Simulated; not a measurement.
# Te_Cd (zinc-blende CdTe host)

The numbers are results of PBE, PAW (plane waves to 420 eV), not measurements. The supercell holds 64 host sites (2×2×2 repeats of a cell of 8 atoms), with a 2×2×2 shifted k-point sampling for the final energies. Site at the start: the Cd site. Finite-size correction: monopole term and site-potential alignment. Dielectric constants: PBE linear response of the host. Host gap at this level: 0.58 eV. A cell of this size leaves errors of a few tenths of an eV. Levels are measured in PBE's own, too narrow, gap. Spin–orbit coupling is left out, which matters for these heavy elements. Each state is the lowest found from its start.

Formation energies E_f are given with the Fermi level at the valence-band maximum. Chemical conditions: Cd-rich (Δμ(Cd) = 0.00 eV, Δμ(Te) = -0.93 eV; only phases computed here count, gases as isolated molecules at 0 K); Te-rich (Δμ(Cd) = -0.93 eV, Δμ(Te) = 0.00 eV; only phases computed here count, gases as isolated molecules at 0 K). Reference phases: Cd: hcp Cd, Te: trigonal Te.

In at least one state atoms left their starting sites on relaxation (a large move, or an atom on the emptied site), so the name describes the start.

Charges with a result: +2, +1, 0, −1. Others weren't obtained, and one of them could lie lower, also by skipping a charge.

```csv
charge,moment (μB),largest move off a lattice site (Å),image correction with alignment (eV),"E_f, Cd-rich (eV)","E_f, Te-rich (eV)"
+2†,not spin-polarised,0.13,0.49,–,–
+1,1.0,0.59,0.13,2.86,1.01
0,not spin-polarised,1.03,0.00,3.11,1.25
−1†,1.0,1.45,0.10,–,–
```

† Not settled in this cell, so no level is given: charge +2: level within 0.1 eV of a band edge or past it; charge −1: level within 0.1 eV of a band edge or past it.

No other site or start that was run ended lower by more than 0.1 eV.

No usable result was obtained for charge −2.

Transition levels above the valence-band maximum: ε(+1/0) = 0.24 eV. With a charge missing or unsettled, these needn't be thermodynamic levels.

Flagged in the runs: a strain field that reaches the edge of the cell.
